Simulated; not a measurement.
Consider LiF in the rock salt structure (space group Fm-3m, No. 225; a = 4.068 Å). Axes: x, y, z lie along the cube axes.

All numbers come from Kohn–Sham DFT with the PBE functional, run with PAW and 420 eV plane waves, no spin-orbit coupling.

For the base:

```
Item                Result
-------------  -----------
Band gap           8.83 eV
Gap character  direct at Γ
```

Now apply this change: tensor shear ε_xy = +1.43 % (engineering shear γ = 0.0286), atoms relaxed at fixed cell.

Problem. What does the calculation give for the band gap after the change?

Solution. The band gap drops by 0.08 eV (8.83 eV → 8.75 eV).

Problem. Predict the new stress.

Solution. The stress (xx, yy, zz, yz, xz, xy; compression positive) amounts to (0.05, 0.05, -0.03, 0.00, 0.00, -1.73) GPa.

Problem. How does this affect the energy relative to the base?

Solution. The energy grows by 1.3 meV/atom.

Problem. Estimate the effect on the gap character.

Solution. The gap character stays direct at Γ.

The cells carry an imposed strain or load. Whether these cells are dynamically stable was not tested. Labels are those of the standard path for the cell's own space group.
